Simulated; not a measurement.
Start from GaN in the rock salt structure (space group Fm-3m, No. 225; a = 4.219 Å). Axes: x, y, z lie along the cube axes.

The values are results of PBEsol/PAW, no spin-orbit coupling, not measurements.

Free-standing slabs (2 atom(s) a layer) normal to the z axis with 15 Å of vacuum; in-plane cell held at bulk.

One change was made to it. Results:

The band gap changes from 0.54 eV to zero; the excess energy per area of both faces (slab less bulk energy over the cell's area: twice a surface energy) comes out as 2.1 J/m² (uncertain by up to 0.1 J/m²); the shortest interatomic distance decreases by 0.043 Å to 2.067 Å.

### Question
Which change produced these results?
A. 6 layers
B. 3 layers
C. 2 layers

### Answer
B, 3 layers. For comparison, the band gap in the other runs: 6 layers gives 0.19 eV; 2 layers gives 0.83 eV.

The excess energy carries the mismatch between the slab's and the bulk's meshes. No phonon test of stability was made. All final runs are without spin polarisation. This is not the structure that GaN has at room temperature and ambient pressure. The zero or small gap of GaN can change with the level of theory.
